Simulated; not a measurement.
The parent structure is Ta in the bcc (W type) structure (space group Im-3m, No. 229; a = 3.282 Å).

It is then changed as follows: every Ta is replaced by Lu; the structure is relaxed again.

Levels (PAW, earlier PAW set): PBEsol (420 eV, spin-orbit coupling left out); r2SCAN (500 eV, spin-orbit coupling left out).

The geometry is relaxed with PBEsol.

* **PBEsol pressure**: 0.0 GPa

Predict the pressure from r2SCAN.

The pressure goes from zero to 2.8 GPa.

Single points use the geometry relaxed with PBEsol. Their cutoffs differ, which shifts pressures a little. No phonon test of stability was made. For Lu in this form, whether it has been made was not checked. All final runs are without spin polarisation. This is not the structure that Lu has at room temperature and ambient pressure.
